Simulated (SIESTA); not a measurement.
```
TaTi
1.0
    1.62471    -2.28601     0.00000
    1.62471     2.28601     0.00000
    0.00000     0.00000     4.66071
Ti Ta
1 1
Direct
  0.50000   0.50000   0.50000
  0.00000   0.00000   0.00000
```

Computed with LDA PW92, numerical atomic orbitals DZP, PseudoDojo LDA standard norm-conserving potentials (rewritten from UPF to PSML) (SIESTA).

The set-up and first iterations of a SIESTA log for TaTi (Cmmm, 2 atoms in the cell):

```
reinit: Reading from file input.fdf

reinit: System Name: TaTi
reinit: System Label: tati

coor:   Atomic-coordinates input format  =     Fractional

siesta: Atomic coordinates (Bohr) and species
siesta:      3.07026   0.00000   4.40373  1        1
siesta:      0.00000   0.00000   0.00000  2        2

siesta: System type = bulk

initatomlists: Number of atoms, orbitals, and projectors:      2    38    50

siesta: ******************** Simulation parameters ****************************
redata: Spin configuration                          = none
redata: Time-Reversal Symmetry                      = T
redata: Number of Atomic Species                    =        2
redata: Mesh Cutoff                                 =   700.0000 Ry
redata: Net charge of the system                    =     0.0000 |e|
redata: Min. number of SCF Iter                     =        0
redata: Max. number of SCF Iter                     =      150
   [... lines left out ...]
diag: Use parallel 2D distribution                  =   F
diag: Parallel block-size                           = 39
diag: Parallel distribution                         =     1 x     1
diag: Used triangular part                          = Lower
diag: Absolute tolerance                            =  0.100E-15
diag: Orthogonalization factor                      =  0.100E-05
diag: Memory factor                                 =  1.0000

superc: Internal auxiliary supercell:     7 x     7 x     5  =     245
superc: Number of atoms, orbitals, and projectors:    490   9310  12250

                        Begin FIRE opt. move =      0

superc: Internal auxiliary supercell:     7 x     7 x     5  =     245
superc: Number of atoms, orbitals, and projectors:    490   9310  12250

outcell: Unit cell vectors (Ang):
        1.624711   -2.286008    0.000000
        1.624711    2.286008    0.000000
        0.000000    0.000000    4.660709

outcell: Cell vector modules (Ang)   :    2.804553    2.804553    4.660709
outcell: Cell angles (23,13,12) (deg):     90.0000     90.0000    109.1957
outcell: Cell volume (Ang**3)        :     34.6207
new_DM -- step:     1
Initializing Density Matrix...

Attempting to read DM from file... Failed...
DM filled with atomic data:

InitMesh: MESH = 48 x 48 x 80 = 184320
InitMesh: Mesh cutoff (required, used) =   700.000   814.288 Ry

stepf: Fermi-Dirac step function
        iscf     Eharris(eV)        E_KS(eV)     FreeEng(eV)     dDmax    Ef(eV) dHmax(eV)
   scf:    1    -3361.246464    -3380.579027    -3380.676268  1.389663 -4.185688 13.152148
   scf:    2    -3352.579869    -3377.930156    -3377.987016  0.795784 -4.205026 15.538033
   scf:    3    -3388.578580    -3386.105369    -3386.191565  0.343461 -4.467672  3.751831
   scf:    4    -3384.368019    -3385.923844    -3386.037382  0.264701 -5.048463  3.723939
   scf:    5    -3384.926250    -3386.245454    -3386.334743  0.163123 -4.861316  2.677509
```

### Question
The run relaxes atoms and cell with FIRE, in at most 40 steps, to forces below 0.02 eV/Å and stresses within 0.05 GPa. Will this run converge, and how will it end?

### Answer
The self-consistent cycles converge, but the relaxation runs out of its 40 steps. The forces vanish, while stress components of 0.06 to 0.09 GPa remain, just above the tolerance of 0.05 GPa. The last cell is thus close to relaxed but doesn't meet the criterion that was set. The log goes on:

```
   [... 4 lines left out ...]
   scf:   10    -3386.546658    -3386.546699    -3386.648638  0.000285 -4.959422  0.000794
   scf:   11    -3386.546704    -3386.546702    -3386.648638  0.000046 -4.959383  0.000562
   scf:   12    -3386.546697    -3386.546699    -3386.648639  0.000018 -4.959404  0.000078
   scf:   13    -3386.546699    -3386.546699    -3386.648639  0.000007 -4.959412  0.000009
SCF Convergence by DM+H criterion
max |DM_out - DM_in|         :     0.0000070430
max |H_out - H_in|      (eV) :     0.0000092406
SCF cycle converged after 13 iterations

Using DM_out to compute the final energy and forces

siesta: E_KS(eV) =            -3386.5467

siesta: E_KS - E_eggbox =     -3386.5467

siesta: Atomic forces (eV/Ang):
     1   -0.000000   -0.000000   -0.000000
     2   -0.000000    0.000000    0.000000
   Tot   -0.000000    0.000000    0.000000
   Max    0.000000
   Res    0.000000    sqrt( Sum f_i^2 / 3N )
   Max    0.000000    constrained

Stress tensor Voigt[x,y,z,yz,xz,xy] (kbar):       98.93       62.09      124.85        0.00        0.00        0.00
(Free)E + p*V (eV/cell)    -3388.7077
Target enthalpy (eV/cell)    -3386.6486

siesta: Stress tensor (static) (eV/Ang**3):
         0.061747   -0.000000    0.000000
         0.000000    0.038753   -0.000000
         0.000000    0.000000    0.077927

   [... lines left out ...]
siesta: Pressure (static):        -95.29048330  kBar
siesta: Pressure (total):        -95.29048330  kBar
No target stress found, assuming hydrostatic MD.TargetPressure.
Target stress (kBar)
outcell: Cell volume (Ang**3)        :     32.4612
        iscf     Eharris(eV)        E_KS(eV)     FreeEng(eV)     dDmax    Ef(eV) dHmax(eV)
siesta: Pressure (static):         -0.26431882  kBar
siesta: Pressure (total):         -0.26431882  kBar
outcell: Cell volume (Ang**3)        :     32.4612
siesta: FreeEng =     -3386.744975
   [... lines left out ...]
               6px     5dxy    5dyz    5dz2    5dxz    5dx2-y2 5dxy    5dyz
               5dz2    5dxz    5dx2-y2
   2 12.964   1.839   0.887  -0.220   1.932   1.942   1.933   0.249   0.228
              0.183   0.913   0.893   0.849   0.968   0.814  -0.070  -0.128

             -0.062  -0.106  -0.079

mulliken: Qtot =       25.000

Mulliken Atomic Populations:
Atom #   charge [q] valence [e]  Species
     1    -0.036140   12.036140  Ti
     2     0.036140   12.963860  Ta
 Total     0.000000
```

The starting cell comes from a database of computed structures (which also holds hypothetical and non-ambient phases and stackings), without a prior relaxation at this level. Its lattice was rescaled by up to half a per cent. Values carry the incompleteness of an atom-centred basis.

The run was DFT, LDA PW92, numerical atomic orbitals DZP, PseudoDojo LDA standard norm-conserving potentials (rewritten from UPF to PSML). Main settings of its input:

```
key                                      value
---------------------  -----------------------
XC.functional                              LDA
XC.authors                                PW92
potentials             PseudoDojo LDA standard
PAO.BasisSize                              DZP
PAO.EnergyShift                        0.01 Ry
MeshCutoff                              700 Ry
kgrid.MonkhorstPack                      4 4 3
OccupationFunction                          FD
ElectronicTemperature                   0.1 eV
MaxSCFIterations                           150
SCF.Mixer.Method                         Pulay
SCF.Mixer.Weight                          0.25
```
